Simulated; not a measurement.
# (Ga,In)P: Ga5In11P16

A 32-atom cell of (Ga,In)P started in the zinc blende structure, site fractions Ga 0.312, In 0.688, short-range order -0.07 in the first shell of the mixed sites (0 is random, a negative value favours unlike neighbours), space group C2 at the end.

The mixing enthalpy is taken against the end members in the zinc blende type, relaxed in the same cell and mesh.

These are PBE (plane waves to 420 eV, PAW) values and carry that method's errors. Spin–orbit coupling is left out; PBE gaps are too small against experiment. Its k-point mesh 3×3×3, Fermi–Dirac width 0.01 eV.

```
Property                                                                                               Result
----------------------------------------------------------  -------------------------------------------------
volume per atom                                                                                      24.59 Å³
In–P bonds                                                       2.567 Å on average, from 2.548 to 2.593 (44)
Ga–P bonds                                                       2.418 Å on average, from 2.388 to 2.457 (20)
mixing enthalpy per site of the mixed sublattice                                                       33 meV
departure of the mean lattice parameter from Vegard's line  under 0.15 %, inside the noise of the relaxations
PBE gap over the mesh and listed points off it                                                        0.66 eV
```

```
CELL_PARAMETERS angstrom
     -5.81457     5.81776     5.81408
      5.81457    -5.81776     5.81408
      5.81580     5.81900    -5.81408
ATOMIC_POSITIONS crystal
  Ga 0.99957 0.24772 0.74328
  Ga 0.99715 0.49715 0.50000
  In 0.00037 0.75275 0.25753
  In 0.24343 0.00014 0.74822
  In 0.00482 0.00482 0.00000
  Ga 0.24991 0.25294 0.50141
  In 0.25192 0.49522 0.25178
  In 0.49522 0.74284 0.74247
  In 0.24686 0.74734 0.99534
  In 0.50506 0.00506 0.50000
  Ga 0.50444 0.25629 0.25672
  In 0.74827 0.49568 0.74006
  In 0.49516 0.49516 0.00000
  Ga 0.75153 0.74851 0.49859
  In 0.75562 0.00821 0.25994
  In 0.75200 0.25152 0.00466
  P  0.23397 0.48458 0.98766
  P  0.23493 0.73788 0.73373
  P  0.25390 0.01640 0.50350
  P  0.49692 0.24631 0.01234
  P  0.26413 0.24964 0.26448
  P  0.49009 0.48563 0.73947
  P  0.51290 0.75040 0.49650
  P  0.74889 0.99614 0.00055
  P  0.49980 0.01330 0.24759
  P  0.76571 0.25221 0.75241
  P  0.75257 0.50160 0.48780
  P  0.99559 0.74834 0.99945
  P  0.74616 0.75062 0.26053
  P  0.98516 0.99965 0.73552
  P  0.01380 0.26477 0.51220
  P  0.00415 0.50121 0.26627
```
